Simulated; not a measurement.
Hypothetical P4_2/mnm BAs, response to strain

The reference is BAs (space group P4_2/mnm, No. 136; a = 5.8892 Å, c = 3.3894 Å; a hypothetical phase, not in the database extracts checked). Axes: x, y, z lie along a, b, c of the conventional cell.

Strains are applied to the cell and any free atomic positions relax; under biaxial strain the out-of-plane vector relaxes too; under stress the whole cell relaxes.

Levels (PAW): PBE (420 eV, no SOC); PBEsol (420 eV, without spin-orbit coupling).

The base cell above is that of PBE; each level relaxes its own structures.

| case | shift of the gap caused by the change, PBE | shift of the gap caused by the change, PBEsol |
|---|---|---|
| biaxial strain −2.39 %, plane normal [001], relaxed out of plane | -0.25 eV | … |
| tensor shear ε_xz = +3.57 % | -0.23 eV | -0.24 eV |
| uniaxial stress, 3 GPa compression along z | -0.01 eV | -0.01 eV |
| tensor shear ε_xz = +0.15 % | 0.00 eV | … |

Question: Some entries are withheld; estimate them.

Answer: 
- biaxial strain −2.39 %, plane normal [001], relaxed out of plane, shift of the gap caused by the change, PBEsol: -0.19 eV
- tensor shear ε_xz = +0.15 %, shift of the gap caused by the change, PBEsol: 0.00 eV

The two levels differ by at most about 0.06 eV. They disagree on which case lowers the gap most: the biaxial strain under PBE, the 3.57 % shear under PBEsol.

Gaps are Kohn–Sham eigenvalue differences; semilocal functionals usually give less than the measured gap. Beyond what the load breaks, stability against distortions was not tested.
